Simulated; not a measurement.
The parent structure is LiTaO3 (space group R3c, No. 161; a = 5.1918 Å, c = 13.9220 Å (hexagonal axes)).

(Cell as relaxed with PBE.)

Levels (PAW): PBE (420 eV, without spin-orbit coupling); r2SCAN (500 eV, scalar-relativistic without spin-orbit coupling).

Each level relaxes its own structure.

```json
[
 {"quantity": "volume per atom", "PBE": "10.83 Å³", "r2SCAN": "10.51 Å³"},
 {"quantity": "lattice parameter a", "PBE": "5.192 Å", "r2SCAN": "5.137 Å"},
 {"quantity": "lattice parameter c", "PBE": "13.922 Å", "r2SCAN": "13.801 Å"}
]
```

PBE's volume per atom lies 0.32 Å³ above r2SCAN's (3.1 %); PBE's lattice parameter a lies 0.055 Å above r2SCAN's (1.1 %); PBE's lattice parameter c lies 0.121 Å above r2SCAN's (0.9 %). Neither level is exact; r2SCAN is the comparison here, not a measurement.

Whether these cells are dynamically stable was not tested.
